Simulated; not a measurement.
A computed series for PbO2: response to strain

The parent structure is PbO2 in the rutile structure (space group P4_2/mnm, No. 136; a = 5.0816 Å, c = 3.4436 Å).

Strains are applied to the cell and any free atomic positions relax.

Method: PBE (PAW, scalar-relativistic without spin-orbit coupling).

Notes on the quantities. energy relative to the base: free energy F; pressure: mean of the normal stresses, compression positive.

```
variant                   energy relative to the base  shortest interatomic distance  pressure
------------------------  ---------------------------  -----------------------------  --------
base                                       0 meV/atom                        2.207 Å   0.0 GPa
isotropic strain +0.60 %                +1.7 meV/atom                        2.218 Å  -2.0 GPa
isotropic strain +1.20 %                +6.7 meV/atom                        2.229 Å  -3.9 GPa
isotropic strain +1.80 %                 +15 meV/atom                        2.240 Å  -5.5 GPa
isotropic strain +2.40 %                 +26 meV/atom                        2.250 Å  -7.0 GPa
isotropic strain +3.00 %                 +39 meV/atom                        2.261 Å  -8.3 GPa
```

Whether these cells are dynamically stable was not tested. All final runs are without spin polarisation.
